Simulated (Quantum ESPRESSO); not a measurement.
**One base run on Sr2Mg (P1, 6 atoms in the cell) and variants with one to three settings moved**

```
CELL_PARAMETERS angstrom
      4.25506     0.00000     0.00000
     -2.12753     3.68499     0.00000
      0.00000     0.00000    17.39227
ATOMIC_POSITIONS crystal
  Sr 0.67554 0.33720 0.39515
  Sr 0.32873 0.65390 0.60275
  Sr 0.31678 0.66686 0.90184
  Sr 0.67550 0.34128 0.10139
  Mg 0.33440 0.67273 0.24809
  Mg 0.66904 0.32804 0.75077
```

Base run A: PBEsol, GBRV 1.5 ultrasoft (PBESOL) pseudopotentials run with Quantum ESPRESSO, self-consistent single point.

Its settings: ecutwfc = 40 Ry; ecutrho = 200 Ry; occupations = smearing; smearing = methfessel-paxton; degauss = 0.0036749 Ry; potentials = {Sr: sr_pbesol_v1.uspp.F.UPF, Mg: mg_pbesol_v1.4.uspp.F.UPF}; K_POINTS = automatic 5 5 1 0 0 0; conv_thr = 1e-10 Ry.

The starting cell comes from a database of computed structures (which also holds hypothetical and non-ambient phases and stackings), without a prior relaxation at this level. Its atoms were displaced at random from the sites of space group no. 194. Without a gap this mesh is coarse (it stands for a supercell whose shortest vector is 17 Å).

ΔF is the free energy per atom less that of run A. 

Runs:
- B: ecutrho: 200 Ry → 240 Ry
- C: smearing: methfessel-paxton → fermi-dirac; degauss: 0.0036749 Ry → 0.02205 Ry
- D: conv_thr: 1e-10 Ry → 0.00073 Ry
- E: lattice scaled by 0.985; ecutwfc: 40 Ry → 24 Ry; ecutrho: 200 Ry → 120 Ry
- F: nosym: default → true
- G: mixing_beta: default → 0.6
- H: occupations: smearing → tetrahedra; smearing: methfessel-paxton → default; degauss: 0.0036749 Ry → default
- I: diago_david_ndim: default → 3

```tsv
run	ΔF (meV/atom)	pressure (GPa)	largest force (eV/Å)
A	0.00	-0.55	0.265
B	-0.04	-0.55	0.265
C	-156.9	-0.43	0.193
D	0.88	-1.08	0.363
E	508.6	-10.94	0.318
F	0.00	-0.55	0.265
G	0.00	-0.55	0.265
H	-1.79	-0.61	0.238
I	0.00	-0.55	0.265
```

Run E's strongly negative pressure is no effect of the compression, which by itself raises the pressure. It comes from the low cutoff (Pulay stress of an incomplete plane-wave basis).

Run C against A: The free energy goes down by 157 meV/atom, the pressure goes from -0.55 to -0.43 GPa and the largest force goes from 0.265 to 0.193 eV/Å.

Run I against A: The free energy is nearly the same (within 1 meV/atom), the pressure stays at -0.55 GPa and the largest force stays at 0.265 eV/Å.
